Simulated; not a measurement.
Start of a relaxation of Ti-slab on hBN (a run towards one local minimum of the spacing) (layers strained to one cell):

```yaml
crystal:
  lattice:
    - [5.01764, 0.00000, 0.00000]
    - [-2.50882, 4.34540, 0.00000]
    - [0.00000, 0.00000, 28.00000]
  atoms:
    - { symbol: B, position: [0.16667, 0.33333, 0.33929] }
    - { symbol: B, position: [0.16667, 0.83333, 0.33929] }
    - { symbol: B, position: [0.66667, 0.33333, 0.33929] }
    - { symbol: B, position: [0.66667, 0.83333, 0.33929] }
    - { symbol: N, position: [0.33333, 0.16667, 0.33929] }
    - { symbol: N, position: [0.33333, 0.66667, 0.33929] }
    - { symbol: N, position: [0.83333, 0.16667, 0.33929] }
    - { symbol: N, position: [0.83333, 0.66667, 0.33929] }
    - { symbol: Ti, position: [0.33333, 0.33333, 0.41429] }
    - { symbol: Ti, position: [0.66667, 0.00000, 0.41429] }
    - { symbol: Ti, position: [0.00000, 0.66667, 0.41429] }
    - { symbol: Ti, position: [0.33333, 0.00000, 0.49643] }
    - { symbol: Ti, position: [0.66667, 0.66667, 0.49643] }
    - { symbol: Ti, position: [0.00000, 0.33333, 0.49643] }
    - { symbol: Ti, position: [0.33333, 0.33333, 0.57857] }
    - { symbol: Ti, position: [0.66667, 0.00000, 0.57857] }
    - { symbol: Ti, position: [0.00000, 0.66667, 0.57857] }
    - { symbol: Ti, position: [0.33333, 0.00000, 0.66071] }
    - { symbol: Ti, position: [0.66667, 0.66667, 0.66071] }
    - { symbol: Ti, position: [0.00000, 0.33333, 0.66071] }
```

The numbers are results of PBE+D3(BJ) (plane waves to 420 eV, PAW), not measurements. Scalar-relativistic, without spin–orbit coupling; the runs are not spin-polarised. Its k-point mesh 9×9×1, Fermi–Dirac width 0.05 eV. A dipole correction is on.

Held fixed: the whole cell; x and y of atoms 15, 16, 17, 18, 19, 20 are held; free forces relaxed under 0.012 eV/Å.

Problem. What does it relax into, and how much energy is released?

Solution. The energy falls by 0.853 eV, and the end has space group P3, which the start had and the run cannot lower; the largest move of an atom within the cell is 0.191 Å (B3).

```yaml
crystal:
  lattice:
    - [5.01764, 0.00000, 0.00000]
    - [-2.50882, 4.34540, 0.00000]
    - [0.00000, 0.00000, 28.00000]
  atoms:
    - { symbol: B, position: [0.15830, 0.33035, 0.33685] }
    - { symbol: B, position: [0.17205, 0.84170, 0.33685] }
    - { symbol: B, position: [0.66667, 0.33333, 0.34611] }
    - { symbol: B, position: [0.66965, 0.82795, 0.33685] }
    - { symbol: N, position: [0.33215, 0.17597, 0.33575] }
    - { symbol: N, position: [0.33333, 0.66667, 0.34046] }
    - { symbol: N, position: [0.82403, 0.15618, 0.33575] }
    - { symbol: N, position: [0.84382, 0.66785, 0.33575] }
    - { symbol: Ti, position: [0.34640, 0.33135, 0.41697] }
    - { symbol: Ti, position: [0.66865, 0.01505, 0.41697] }
    - { symbol: Ti, position: [0.98495, 0.65360, 0.41697] }
    - { symbol: Ti, position: [0.33056, 0.99751, 0.49695] }
    - { symbol: Ti, position: [0.66695, 0.66944, 0.49695] }
    - { symbol: Ti, position: [0.00249, 0.33305, 0.49695] }
    - { symbol: Ti, position: [0.33333, 0.33333, 0.58110] }
    - { symbol: Ti, position: [0.66667, 0.00000, 0.58110] }
    - { symbol: Ti, position: [0.00000, 0.66667, 0.58110] }
    - { symbol: Ti, position: [0.33333, 0.00000, 0.65828] }
    - { symbol: Ti, position: [0.66667, 0.66667, 0.65828] }
    - { symbol: Ti, position: [0.00000, 0.33333, 0.65828] }
```
